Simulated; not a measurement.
## Effect of H interstitial (started 2.11 Å from the nearest host atom), symmetric start on CeO2

Consider a 12-atom supercell of CeO2 in the fluorite structure (space group Fm-3m, No. 225; a = 5.398 Å) at its relaxed geometry.

Modification: one H atom is added in an open site, starting 2.11 Å from the nearest host atom, atoms relaxed at fixed cell.

The values are results of plane-wave PAW DFT at the PBEsol level (unnamed code 420 eV), spin-orbit coupling left out, not measurements. Γ-centred 5×5×5 mesh, Fermi–Dirac width 0.01 eV.

```json
{
  "pressure": "1.1 GPa (base 0.0 GPa)",
  "final_site_of_the_added_atom": "8 O at 2.35 Å, then 6 Ce at 2.70 Å (octahedral site of the Ce lattice)"
}
```

Perfect CeO2 is a closed-shell non-magnet. The 4f electrons are in the valence with no U and their state was not checked, so volumes and moments can be off. The cell is small, so the values are those of an ordered compound at a high defect concentration; dilute-limit values will differ. The H atom started off-centre on a fourfold axis and moved along it to the centre of the octahedral site. Symmetry kept it on that axis, so it may sit on a saddle, and sites bonded to an O atom were not tried. Spin-polarised in the final run: H interstitial (started 2.11 Å from the nearest host atom); the other runs are not. The defect cell is spin-polarised and ends with 1.0 μB.
